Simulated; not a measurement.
# Report: zincblende GaN (F-43m), uniaxial stress along [001]

Cell and atoms are relaxed with PBEsol to each stress (compression positive); bands and masses by r2SCAN with spin-orbit coupling, rigid bands (plane waves, PAW). Strains are changes of length against the unloaded cell.

GaN is modelled in the cubic space group F-43m (No. 216), the zinc blende structure, Pearson symbol cF8. Cell: a = 4.4981 Å, b = 4.4981 Å, c = 4.4981 Å, α = 90.00°, β = 90.00°, γ = 90.00°. Ga on 4a sees 4 N at 1.948 Å (tetrahedral). N on 4d has 4 Ga at 1.948 Å (tetrahedral). (Neighbours: up to the widest gap in distance over summed covalent radii, below 1.35, at either atom; cation-cation and far metal-metal contacts left out.)
(The calculation used a cell of 2 atoms; values per cell refer to that cell.)

| stress (GPa) | strain [001] (%) | strain [100] (%) | gap (eV) | mₑ* [001] | mₑ* [100] | mₕ* [001] | mₕ* [100] |
|---|---|---|---|---|---|---|---|
| -20.00 | 9.72 | -2.92 | 1.630 | 0.174 | 0.152 | 0.97 | 0.60 |
| -12.00 | 6.20 | -1.99 | 1.861 | 0.180 | 0.166 | 0.95 | 0.63 |
| -4.00 | 2.25 | -0.77 | 2.067 | 0.183 | 0.177 | 0.97 | 0.74 |
| 0 | 0 | 0 | 2.166 | 0.182 | 0.182 | 0.96 | 0.96 |
| 4.00 | -2.58 | 0.94 | 2.112 | 0.181 | 0.188 | 0.54 | 0.94 |
| 12.00 | -9.72 | 3.78 | 1.989 | 0.172 | 0.198 | 0.26 | 0.93 |

[001] is the direction of the load; [010] strains as [100]. Masses are conductivity masses at 300 K in electron masses.

From the two loads next to zero, find the Young modulus and the ratio of transverse to axial strain.

Between -4.00 and 4.00 GPa the strain along [001] changes by -4.83 % and that along [100] by 1.71 %. The modulus is 8.00/0.0483 = 166 GPa and the ratio of the strains 0.35 (PBEsol, atoms relaxed). Along [001] C₁₁ = E(1 − ν)/((1 + ν)(1 − 2ν)) and C₁₂ = C₁₁ν/(1 − ν), which gives C₁₁ ≈ 270 GPa and C₁₂ ≈ 148 GPa.

Is the response still linear at the largest tension?

The modulus predicts 12.08 % at -20.00 GPa; the table has 9.72 %, so the crystal is stiffer there.

How fast does the gap move on either side of zero load?

Under tension, (2.067 − 2.166) eV over -4.00 GPa = 25 meV/GPa, or about -4.4 eV per unit strain; under compression, (2.112 − 2.166) eV over 4.00 GPa = -13 meV/GPa, or about 2.1 eV per unit strain. The two slopes part by 38 meV/GPa; gaps are resolved to about 0.01 eV, which allows 5 meV/GPa, so they differ, even in sign: the gap has a turning point near zero load.

Take the carrier density and the relaxation time as fixed, so that ρ ∝ m*. What gauge factor (Δρ/ρ)/ε follows for current along [001] at the loads next to zero?

holes at 4.00 GPa: (0.54/0.96 − 1)/-0.0258 ≈ 17. These are means over a finite load; the small-strain gauge factor differs, most where the load has already emptied the upper valleys or bands. Carriers and loads whose mass moves by under 12 % aren't resolved and aren't listed. The change of shape, which adds a term of order 1 to 2, and that of the scattering between valleys or bands are left out.

Masses are those of dilute carriers in rigid bands with one relaxation time, without polarons. Third decimals of gaps are kept for the arithmetic. Every relaxation keeps the zincblende phase (space group I-4m2 under this load), so a transition, a distortion that breaks the symmetry or fracture can't show.

GaN (F-43m) is not the form stable at room temperature and pressure; it is a metastable, high-pressure, high- or low-temperature or hypothetical form.
